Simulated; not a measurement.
Starting structure for NH2 on the 1x1 (101) surface of anatase TiO2 (cut with top plane O), one in a 2x1 cell, started at the site 'bridge O-O (span 2.8 Å)'.

Host crystal: anatase TiO2, with a band gap (PBE, scalar-relativistic without spin-orbit coupling).

```xyz
39
Lattice="7.5975 0.0000 0.0000 1.8994 5.2090 0.0000 0.0000 0.0000 28.5000" Properties=species:S:1:pos:R:3 pbc="T T T"
O      1.8994     2.2734     9.5548
O      5.6981     2.2734     9.5548
Ti     1.8994     3.8696    10.4672
Ti     5.6981     3.8696    10.4672
O      3.7988     4.3968    10.2347
O      7.5975     4.3968    10.2347
O      3.7988     0.6610    10.9426
O      7.5975     0.6610    10.9426
Ti     1.8994     1.0646    10.9433
Ti     5.6981     1.0646    10.9433
O      1.8994     2.8956    11.9562
O      5.6981     2.8956    11.9562
O      1.8994     0.6402    13.0347
O      5.6981     0.6402    13.0347
Ti     1.8994     2.3918    13.9586
Ti     5.6982     2.3918    13.9586
O      3.7988     2.8112    14.0001
O      7.5975     2.8112    14.0001
O      1.8994     4.3244    14.4999
O      5.6981     4.3244    14.4999
Ti     3.7987     4.7437    14.5414
Ti     7.5975     4.7437    14.5414
O      1.8994     1.2863    15.4653
O      5.6981     1.2863    15.4653
O      3.7987     4.2399    16.5438
O      7.5975     4.2399    16.5438
Ti     1.8994     0.8619    17.5567
Ti     5.6981     0.8619    17.5567
O      3.7988     1.2655    17.5574
O      7.5975     1.2655    17.5574
O      1.8994     2.7387    18.2653
O      5.6981     2.7387    18.2653
Ti     3.7988     3.2660    18.0328
Ti     7.5975     3.2660    18.0328
O      3.7988     4.8621    18.9452
O      7.5975     4.8621    18.9452
N      2.8491     3.8004    20.1052
H      3.6691     3.8004    20.6852
H      2.0291     3.8004    20.6852
```

Method: PBE (plane waves to 420 eV, PAW).

Slab: 39 atoms, 9.4 Å thick at the start under the adsorbate (thin: gaps and levels are the slab's own); k 3x4x1, smearing 0.01 eV, dipole-corrected; 14 atoms held, the rest relaxed; no symmetry held; spin-polarised, no spin-orbit, no U, no dispersion correction. Held atoms (counted from 1): 1, 2, 3, 4, 5, 6, 7, 8, 9, 10, 11, 12, 13, 14.

Task: Which atoms move most when this structure relaxes, how far, and what energy is gained?

Result: the energy falls by 1.88 eV. The run ends with a moment of 1.0 μB a cell. At the end it is bonded to Ti. In PBE it is, or lies within 0.03 eV of, the lowest of the starts that converged. Moves over a fifth of the largest (Å, atoms counted from 1):

| atom | Δx | Δy | Δz |
|---|---|---|---|
| N37 | 0.93 | -0.79 | 0.21 |
| H38 | 0.94 | -0.51 | 0.17 |
| H39 | 0.92 | -0.52 | 0.16 |

Path of the relaxation:

| step | E − E_final (eV) | largest force component (eV/Å) |
|---|---|---|
| 1 | 1.884 | 2.873 |
| 3 | 0.404 | 1.998 |
| 4 | 0.206 | 1.020 |
| 6 | 0.074 | 0.176 |
| 7 | 0.035 | 0.184 |
| 9 | 0.005 | 0.243 |
| 10 | 0.002 | 0.088 |
| 12 | 0.000 | 0.024 |
